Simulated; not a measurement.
Take PtS2 in the CdI2 type structure (space group P-3m1, No. 164; layered) as the base.

```xyz
3
Lattice="3.5593 0.0000 0.0000 -1.7797 3.0825 0.0000 0.0000 0.0000 4.3847" Properties=species:S:1:pos:R:3 pbc="T T T"
Pt     0.0000     0.0000     0.0000
S      1.7797     1.0275     1.1890
S      0.0000     2.0550     3.1957
```

All numbers come from PBEsol-D3(BJ) (plane waves to 420 eV, PAW, without spin-orbit coupling). At this level the layers collapse towards each other: the relaxed c of 4.38 Å is far shorter than the measured one, and the bulk's bands overlap. The excess energy and the slab's thickness below belong to this collapsed state, not to PtS2 at its measured layer spacing.

Now apply this change: a free-standing slab of 3 layers (9 atoms, 3 a layer) is cut normal to the stacking axis, with 15 Å of vacuum and the in-plane cell relaxed.

What happens to the excess energy per area of both faces?

The excess energy per area of both faces (slab less bulk energy over the cell's area: twice a surface energy) comes out as 1.1 J/m² (uncertain by up to 0.1 J/m²).

Predict the new thickness between the outermost nuclei.

The thickness between the outermost nuclei is 11.32 Å.

The excess energy carries the mismatch between the slab's and the bulk's meshes. No phonon test of stability was made. The final runs are not spin-polarised.

The program is a first-principles code.
